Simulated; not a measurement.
## A computed series for W: response to strain

The reference is W in the bcc (W type) structure (space group Im-3m, No. 229; a = 3.184 Å; relaxed with 0.1 eV smearing). Axes: x, y, z lie along the cube axes.

Strains are applied to the cell and any free atomic positions relax; under biaxial strain the out-of-plane vector relaxes too.

Level of theory: DFT with PBE, PAW potentials and a 420 eV plane-wave cutoff, spin-orbit coupling left out.

Notes on the quantities. energy relative to the base: free energy F.

```tsv
biaxial strain, plane normal [001], relaxed out of plane (%)	energy relative to the base (meV/atom)
-3	52.5
-2.5	36.2
-2	?
-1.5	12.8
-1	5.7
-0.5	1.4
0	0.0
```

Problem. Fit ΔE = Aε² + Bε³ (ε in %) to the rows shown and predict the withheld row.

Solution. Least squares on the printed values gives A = 5.57 and B = -0.087 meV/atom (largest residual 0.0 meV/atom); this predicts 23.0 meV/atom, and the run gives 23.0 meV/atom, in agreement.

Whether these cells are dynamically stable was not tested. All final runs are without spin polarisation.
